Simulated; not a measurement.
SnS2 (P6₃mc, No. 186; cell taken from a computed entry) was calculated with PBE (PAW).

Run with plane-wave cutoff 500 eV, scalar-relativistic PAW data made under PBE.

Computed at the level's own relaxed cell.

### Question
Estimate the equilibrium volume per atom, lattice parameter a and lattice parameter c that the calculation returns.

### Answer

- equilibrium volume per atom = 27.39 Å³/atom
- lattice parameter a = 3.702 Å
- lattice parameter c = 13.842 Å

Note: the relaxation could not lower the start's symmetry, so the cell can be a saddle point above a distorted one; the cell has widely spaced layers and the level no dispersion term, so their spacing and the moduli can rest on weak binding.

Spin–orbit coupling is not included.

Computed values are for the static lattice.

The program is a quantum-chemistry and plane-wave code.
